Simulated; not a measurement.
Consider this model of amorphous Hf$_{14}$O$_{34}$La$_{4}$. The frame is taken from the quench, at a set temperature of 300 K (mean kinetic temperature of the stretch 347 K), run with the CHGNet potential and a short-range wall. O atoms were pushed apart under 1.9 Å during the dynamics, to hinder bonds among them. The volume is set by the preparation, not predicted. It is a model cell: composition and starting density were chosen by hand, and all elements were melted together. The stretch lasted under a few ps.

```yaml
crystal:
  lattice:
    - [8.92395, 0.00000, 0.00000]
    - [0.00000, 8.92395, 0.00000]
    - [0.00000, 0.00000, 8.92395]
  atoms:
    - { symbol: Hf, position: [0.84117, 0.63390, 0.03338] }
    - { symbol: Hf, position: [0.36231, 0.18949, 0.94488] }
    - { symbol: Hf, position: [0.10017, 0.81424, 0.77737] }
    - { symbol: Hf, position: [0.64047, 0.97401, 0.98651] }
    - { symbol: Hf, position: [0.19420, 0.48004, 0.82160] }
    - { symbol: Hf, position: [0.06325, 0.00743, 0.08446] }
    - { symbol: Hf, position: [0.84376, 0.85783, 0.37375] }
    - { symbol: Hf, position: [0.84286, 0.49405, 0.59717] }
    - { symbol: Hf, position: [0.10574, 0.36443, 0.21885] }
    - { symbol: Hf, position: [0.82476, 0.30201, 0.92087] }
    - { symbol: Hf, position: [0.19837, 0.70666, 0.42584] }
    - { symbol: Hf, position: [0.71914, 0.04371, 0.64964] }
    - { symbol: Hf, position: [0.40773, 0.36043, 0.50537] }
    - { symbol: Hf, position: [0.75577, 0.24815, 0.28053] }
    - { symbol: O, position: [0.82159, 0.07192, 0.87776] }
    - { symbol: O, position: [0.37291, 0.76494, 0.30705] }
    - { symbol: O, position: [0.07344, 0.88275, 0.27825] }
    - { symbol: O, position: [0.64253, 0.74251, 0.95552] }
    - { symbol: O, position: [0.58880, 0.20537, 0.92853] }
    - { symbol: O, position: [0.25040, 0.84572, 0.59576] }
    - { symbol: O, position: [0.17599, 0.02949, 0.88355] }
    - { symbol: O, position: [0.83951, 0.08745, 0.43402] }
    - { symbol: O, position: [0.22370, 0.17846, 0.13299] }
    - { symbol: O, position: [0.31892, 0.29022, 0.73059] }
    - { symbol: O, position: [0.94951, 0.68027, 0.46311] }
    - { symbol: O, position: [0.04070, 0.32013, 0.84658] }
    - { symbol: O, position: [0.43297, 0.99433, 0.07465] }
    - { symbol: O, position: [0.93871, 0.36122, 0.38960] }
    - { symbol: O, position: [0.69811, 0.05069, 0.19491] }
    - { symbol: O, position: [0.03496, 0.51294, 0.08154] }
    - { symbol: O, position: [0.60944, 0.51569, 0.56254] }
    - { symbol: O, position: [0.27671, 0.70155, 0.87780] }
    - { symbol: O, position: [0.82596, 0.28214, 0.66591] }
    - { symbol: O, position: [0.03167, 0.60683, 0.72611] }
    - { symbol: O, position: [0.75310, 0.42880, 0.11421] }
    - { symbol: O, position: [0.93882, 0.93061, 0.64678] }
    - { symbol: O, position: [0.65433, 0.86784, 0.49935] }
    - { symbol: O, position: [0.34020, 0.41689, 0.00523] }
    - { symbol: O, position: [0.55776, 0.95227, 0.76152] }
    - { symbol: O, position: [0.29902, 0.54375, 0.60545] }
    - { symbol: O, position: [0.25873, 0.49266, 0.32705] }
    - { symbol: O, position: [0.24939, 0.21562, 0.42868] }
    - { symbol: O, position: [0.54819, 0.16734, 0.53405] }
    - { symbol: O, position: [0.93974, 0.20223, 0.12839] }
    - { symbol: O, position: [0.97546, 0.82156, 0.98144] }
    - { symbol: O, position: [0.78366, 0.51282, 0.83930] }
    - { symbol: O, position: [0.74265, 0.71949, 0.22284] }
    - { symbol: O, position: [0.54398, 0.34556, 0.31626] }
    - { symbol: La, position: [0.08680, 0.16346, 0.59914] }
    - { symbol: La, position: [0.48841, 0.56714, 0.15957] }
    - { symbol: La, position: [0.45532, 0.01131, 0.34132] }
    - { symbol: La, position: [0.49432, 0.70071, 0.72683] }
```

The numbers are results of PBE, scalar-relativistic without spin-orbit coupling (plane waves to 420 eV, PAW), not measurements. Sampling: the zone centre alone; Fermi-Dirac width 0.02 eV; no spin polarisation.

**Question.** What static pressure (without the ions' kinetic part) does the frame have on this sampling and cutoff?

**Answer.** -1.13 GPa

**Question.** Which atoms bear the largest forces, and how large is the r.m.s. force component?

**Answer.** Hf12 (2.78 eV/Å along [0.37, 0.69, -0.62]), La49 (2.45 eV/Å along [-0.71, -0.42, 0.56]), Hf3 (1.91 eV/Å along [0.04, 1.00, -0.07]), Hf8 (1.85 eV/Å along [-0.93, 0.33, 0.14]), O39 (1.83 eV/Å along [-0.45, -0.27, 0.85]), Hf5 (1.80 eV/Å along [0.92, -0.18, 0.35]), Hf9 (1.75 eV/Å along [0.50, -0.68, 0.53]), O31 (1.70 eV/Å along [0.96, -0.04, 0.26]). The r.m.s. component is 0.66 eV/Å.
